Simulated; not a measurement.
Formation energy of the bound charge states of Nb_Si in silicon (start: the Si site; 64-site cell, 2×2×2 shifted sampling) against the Fermi level, impurity bounded by its compound with the host (Δμ(Si) = 0.00 eV, Δμ(Nb) = -1.10 eV, bounded by Nb5Si3 (I4/mcm); only phases computed here count; NbSi2, the silicide that really coexists with silicon, isn't among them, so all formation energies here are too low by the same amount, while the crossing is unaffected). Calculation: PBE, PAW (plane waves to 420 eV).

Details: 64-site cell; 2×2×2 shifted k-points; host gap 0.61 eV; charged states image-corrected; energies good to tenths of an eV.

Left out: charge +2 (carrier in host band states); charge +1 (level within 0.1 eV of a band edge or past it).

| E_F − E_VBM (eV) | q = 0 | q = −1 |
|---|---|---|
| 0.00 | 4.30 | 4.63 |
| 0.08 | 4.30 | 4.56 |
| 0.15 | 4.30 | 4.48 |
| 0.23 | 4.30 | 4.41 |
| 0.30 | 4.30 | 4.33 |
| 0.38 | 4.30 | 4.25 |
| 0.46 | 4.30 | 4.18 |
| 0.53 | 4.30 | 4.10 |
| 0.61 | 4.30 | 4.03 |

Crossings of the lowest lines: (0/−1) at 0.34 eV.
